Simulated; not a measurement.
Step by step: energy of one form of Ba2YHO3 over another

This concerns the energy of one form of Ba2YHO3 over another. The value is E(A) − E(B), in meV per atom.

A: Ba2YHO3 (Immm), 7 atoms in the cell; this is a structure built by hand that this text hasn't matched to a measured one.
```
CELL_PARAMETERS angstrom
      0.00000    -4.40303     0.00000
      4.20340     0.00000     0.00000
     -2.10170     2.20151     6.89236
ATOMIC_POSITIONS crystal
  Y  0.00000 0.00000 0.00000
  O  0.50000 0.00000 0.00000
  H  0.00000 0.50000 0.00000
  O  0.16411 0.16411 0.32822
  O  0.83589 0.83589 0.67178
  Ba 0.34771 0.34771 0.69542
  Ba 0.65229 0.65229 0.30458
```

B: Ba2YHO3 (I4mm), 7 atoms in the cell; this is a structure built by hand that this text hasn't matched to a measured one.
```xyz
7
Lattice="0.0000 -4.4126 0.0000 4.4126 0.0000 0.0000 -2.2063 2.2063 6.8005" Properties=species:S:1:pos:R:3 pbc="T T T"
Y      0.0000     0.0000     0.1588
O      0.0000    -2.2063    -0.1058
O      2.2063     0.0000    -0.1058
O      0.0000     0.0000     2.3464
H      2.2063    -2.2063     4.4983
Ba     0.0000     0.0000     4.9435
Ba     2.2063    -2.2063     1.8656
```

Setting: static, neutral cells (PAW) whose structures rest at the PBE level. The program runs with its default PAW set. Other levels take these structures, unless marked own geometry. A dispersion term (D3(BJ), or D4 for r2SCAN) was computed beside these levels and is taken off wherever the name lacks it. Spin-orbit coupling is left out. No phonons were computed, so the higher form may be unstable once its symmetry is let go.

Total energies of the cells in eV, at zero smearing width. They compare only within one column; the weights balance every element.

```json
[
 {"cell": "A: Ba2YHO3 (Immm)", "atoms": "7", "weight": "+1", "PBE": "-17475.41505", "r2SCAN (own geometry)": "-17521.08620"},
 {"cell": "B: Ba2YHO3 (I4mm)", "atoms": "7", "weight": "−1", "PBE": "-17475.83173", "r2SCAN (own geometry)": "-17521.55331"}
]
```

PBE: (-17475.41505) − (-17475.83173) = 0.417 eV; dividing by 7 atoms gives 60 meV/atom.

r2SCAN (own geometry): (-17521.08620) − (-17521.55331) = 0.467 eV; dividing by 7 atoms gives 67 meV/atom.

What follows from the PBE value: Against the thermal energy at 300 K, k_BT = 25.9 meV, the difference of 59.5 meV per atom is 2.3 k_BT. To turn the order at 1000 K, where k_BT = 86.2 meV, the higher one would need 0.69 k_B per atom more entropy.
